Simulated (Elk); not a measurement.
## Short convergence ladders for LaP (I4mm, 2 atoms in the cell)

```
CELL_PARAMETERS angstrom
      0.00000     3.02415     3.02415
      3.02415     0.00000     3.02415
      3.02415     3.02415     0.00000
ATOMIC_POSITIONS crystal
  La 0.00827 0.00827 0.99173
  P  0.50000 0.50000 0.50000
```

Base method: Elk with LDA (PW92), all-electron FP-LAPW, Elk's shipped species files, APW+lo basis with extra local orbitals.

Base settings: rgkmax = 8; swidth = 0.00367493 Ha; ngridk = 4 4 4; gmaxvr = 16 1/bohr; nxlo = 2; lorbcnd = true; lmaxi = 3; maxscl = 100.

**The k-point mesh**

The second cell is the first with its lattice scaled by 0.98.

Only quantities that move along the ladder and can be compared are tabulated.

| ngridk | free energy less the last step's (meV/atom) | energy of the compressed cell less the first (meV/atom) |
|---|---|---|
| 2 2 2 | 356.29 | -24.01 |
| 4 4 4 | 18.04 | -15.59 |
| 5 5 5 | 6.87 | -17.45 |
| 7 7 7 | 1.14 | -17.25 |
| 9 9 9 | 0.23 | -17.43 |
| 10 10 10 | 0.10 | -17.47 |
| 12 12 12 | 0.02 | -17.50 |
| 15 15 15 | 0.00 | -17.54 |

Coarsest ngridk that holds the energy of the compressed cell less the first within 0.5 meV/atom of the last step, with all finer ones: 5 5 5; the step before is off by 2.0 meV/atom.

Coarsest ngridk that holds the free energy within 2 meV/atom of the last step, with all finer ones: 7 7 7; the step before is off by 6.9 meV/atom.

The energy difference between the two cells stays within 1 meV/atom of the last step's from 5 5 5 on, the total only from 9 9 9 on: much of the error is common to both cells and cancels.

**The k-point mesh at a smearing width of 0.05 eV**

In this ladder: swidth = 0.00183747 Ha.

The second cell is the first with its lattice scaled by 0.98.

Only quantities that move along the ladder and can be compared are tabulated.

| ngridk | free energy less the last step's (meV/atom) | energy of the compressed cell less the first (meV/atom) |
|---|---|---|
| 3 3 3 | 89.26 | -9.52 |
| 4 4 4 | 21.24 | -15.25 |
| 5 5 5 | 9.44 | -17.12 |
| 6 6 6 | 3.93 | -16.60 |
| 7 7 7 | 1.82 | -17.06 |
| 9 9 9 | 0.44 | -17.14 |
| 13 13 13 | 0.00 | -17.28 |

Coarsest ngridk that holds the free energy within 1 meV/atom of the last step, with all finer ones: 9 9 9; the step before is off by 1.8 meV/atom.

Coarsest ngridk that holds the energy of the compressed cell less the first within 1 meV/atom of the last step, with all finer ones: 5 5 5; the step before is off by 2.0 meV/atom.

The energy difference between the two cells stays within 1 meV/atom of the last step's from 5 5 5 on, the total only from 9 9 9 on: much of the error is common to both cells and cancels.

**The width of Gaussian smearing**

In this ladder: ngridk = 7 7 7; stype = 0.

Narrow widths need finer meshes than wide ones, so the last steps can hold mesh noise.

Only quantities that move along the ladder and can be compared are tabulated; pressure and forces are left out, as mesh noise rules them at narrow widths.

```csv
swidth,total energy (no entropy term) less the last step's (meV/atom)
0.0367493 Ha,131.92
0.0183747 Ha,14.70
0.0110248 Ha,2.97
0.00734986 Ha,1.16
0.00367493 Ha,0.00
```

State of the total energy (no entropy term) at the end of the ladder: still drifting one way, by 3.0 meV/atom over the last two steps, so the last step is no safe reference.

On the base run: the starting cell comes from a database of computed structures (which also holds hypothetical and non-ambient phases and stackings), without a prior relaxation at this level. Its lattice was rescaled by up to half a per cent. One atom was moved a little off its site on purpose. Values depend on the basis (sphere radii, cutoffs, local orbitals), which need not be converged. Without a gap this mesh is coarse (it stands for a supercell whose shortest vector is 17 Å).

Left out of this page: 2 runs of the series outside the window shown, repeating another row's setting, or not comparable.
